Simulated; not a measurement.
Results of PBEsol (plane waves, PAW) for SrLaAlO₄ (I4mm, No. 107, 7 atoms in the cell; start mp-1218184).

Run with plane-wave cutoff 520 eV, 12×12×12 k mesh, Fermi–Dirac smearing 0.01 eV, scalar-relativistic PAW data made under PBE.

Cell (relaxed at this level):

```
CELL_PARAMETERS angstrom
     -1.87655     1.87655     6.20625
      1.87655    -1.87655     6.20625
      1.87655     1.87655    -6.20625
ATOMIC_POSITIONS crystal
  Sr 0.64220 0.64220 0.00000
  La 0.35821 0.35821 0.00000
  Al 0.00505 0.00505 0.00000
  O  0.83883 0.83883 0.00000
  O  0.16392 0.16392 0.00000
  O  0.99590 0.49590 0.50000
  O  0.49590 0.99590 0.50000
```

### Question
Estimate the band gap, direct gap at Γ and bulk modulus that the calculation returns.

### Answer

* **band gap**: 3.01 eV (on the SCF k mesh)
* **direct gap at Γ**: 3.75 eV
* **bulk modulus**: 160 GPa

Note: the relaxation could not lower the start's symmetry, so the cell can be a saddle point above a distorted one; the bulk modulus is −V dP/dV from two relaxed cells at ±2 % in volume.

Spin–orbit coupling is not included.

Computed values are for the static lattice.

A start named mp-… is a Materials Project structure, which need not be a measured phase.
